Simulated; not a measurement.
Consider Mg2Sn (space group Fm-3m, No. 225; a = 6.8176 Å; relaxed with 0.1 eV smearing).

Method: PBE, PAW, 420 eV (no spin-orbit coupling).

For the base:

Band gap: zero
Pressure: 0.0 GPa

One thing is altered: every lattice vector is shortened by 3.00 %; the atoms relax in the strained cell.

Problem. Estimate the effect on the energy relative to the base.

Solution. The energy increases by 30 meV/atom.

Problem. Predict the new band gap.

Solution. The band gap is still zero.

Problem. Predict the new pressure.

Solution. The pressure goes from zero to 4.5 GPa.

No phonon test of stability was made.
